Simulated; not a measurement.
The starting structures come from a database of crystals and need not be the phases stable at ambient conditions.

 Where the default PAW files enter, the runs use the earlier of the program's two default sets.

The decay constant κ of evanescent states in the gap governs leakage through a thin film.

Consider the following.

```xyz
16
Lattice="5.8981 0.0073 -0.0529 2.9542 6.5002 0.0689 -1.0694 -3.1458 6.1823" Properties=species:S:1:pos:R:3 pbc="T T T"
Na     3.8865     3.9703     3.2638
Na     3.8963    -0.6086     2.9345
H      3.0409    -2.0164     5.3116
H      4.7420     5.3781     0.8867
H      6.4985     3.3482     4.4726
H      1.2843     0.0135     1.7257
H      5.4358    -0.9588     5.3042
H      2.3470     4.3205     0.8941
H      0.5033    -0.0350     4.5610
H      7.2795     3.3967     1.6373
I      2.4345     1.5902     4.8354
I      5.3483     1.7715     1.3629
O      5.9098     4.1398     4.4635
O      1.8730    -0.7781     1.7348
O      5.7832    -0.7869     4.3985
O      1.9997     4.1486     1.7998
```

Space group of this cell: P-1. The cell was relaxed by PBE-D3(BJ); by r2SCAN its mean pressure is -0.5 GPa.

Transport runs along the normal of the first two printed cell vectors.

The gap is the functional's own. No spin-orbit coupling. Mid-gap values are interpolated on the energy grid.

Task: Predict the band gap and the smallest decay constant κ at mid-gap from the program with r2SCAN.

Result: Gap 4.41 eV on a 6×6×6 mesh; κ = 0.346 1/Å, at the zone centre.
